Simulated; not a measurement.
Registries of PtS2 on PtS2 (PtS2 octahedral (1T)); energies are over the lowest registry tried, which need not be among these:

A. antiparallel, no shift; facing S atop S
B. antiparallel, shifted by (1/3,2/3); facing atoms over hollows or bridges
C. parallel, shifted by (1/3,2/3); facing atoms over hollows or bridges
D. parallel, shifted by (2/3,1/3); facing S atop S

Levels used, each named beside its values: PBE+D3(BJ) (plane waves to 420 eV, PAW); PBE (plane waves to 420 eV, PAW); r2SCAN (plane waves to 500 eV, PAW). Geometries and values that name no level are of the first. Spin–orbit coupling is left out; PBE gaps are too small against experiment. A dipole correction is on.

Q: Order them by energy over the lowest registry, lowest first.

A: B (0.0 meV/Å²), C (3.4 meV/Å²), D (12.4 meV/Å²), A (12.9 meV/Å²)
